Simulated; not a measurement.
# SiC: response to strain

The reference is SiC in the zinc blende structure (space group F-43m, No. 216; a = 4.3798 Å). Axes: x, y, z lie along the cube axes.

Strains are applied to the cell and any free atomic positions relax; under biaxial strain the out-of-plane vector relaxes too.

All numbers come from Kohn–Sham DFT with the PBE functional, run with PAW and 420 eV plane waves, spin-orbit coupling left out.

```csv
"biaxial strain, plane normal [001], relaxed out of plane (%)",band gap (eV)
0,1.37
0.5,1.29
1,1.21
1.5,1.14
2,1.06
2.5,?
3,0.92
```

Problem. Fit E_g = E₀ + Dε (ε in %) to the rows shown and predict the withheld row.

Solution. Least squares on the printed values gives E₀ = 1.37 eV, D = -150 meV per % of strain (largest residual 0.01 eV); this predicts 0.99 eV, and the run gives 0.99 eV, in agreement.

Whether these cells are dynamically stable was not tested.
